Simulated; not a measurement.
Adsorption energy and surface dipole of N on the 1x1 (101) (indexed on the two-atom tetragonal cell) surface of TiAl (cut with top plane Al + Ti), one in a 2x1 cell, started at the site 'hollow Al-Ti-Ti over Al at depth 4.7 Å', worked from the runs' numbers; total energies count from the potentials' own zero.

Level of theory: PBE (plane waves to 420 eV, PAW).

Set-up: 17 atoms, 7.1 Å thick at the start under the adsorbate (thin: gaps and levels are the slab's own); mesh 5x6x1; 0.1 eV smearing; dipole correction on; 8 atoms held, the rest relaxed; held to the start's symmetry, so lower structures may exist; no spin, no spin-orbit, no U, no dispersion correction. At the end it is bonded to Al + 2 Ti. In PBE it is, or lies within 0.03 eV of, the lowest of the starts that converged.

| quantity | value |
|---|---|
| slab with the adsorbate | -24683.843 eV |
| clean slab, same cell and mesh | -24297.872 eV |
| reference, ½ N2(g) | -384.013 eV |
| area of the cell | 27.99 Å² |
| change of the step from the bottom to the top vacuum level | 0.690 eV |

Problem. What is the adsorption energy against this reference?

Solution. E(slab + adsorbate) − E(slab) − E(reference) = -1.96 eV, so in this state the adsorbate is more stable than in the reference, at a coverage of 3.57 a nm².

Problem. What dipole does adsorption add to the slab along the outward normal (Helmholtz relation, ε₀ = 0.005526 e/(V·Å))?

Solution. p = −ε₀·A·ΔV = -0.107 e·Å = -0.51 D; its negative end points to the vacuum, which raises the vacuum level.
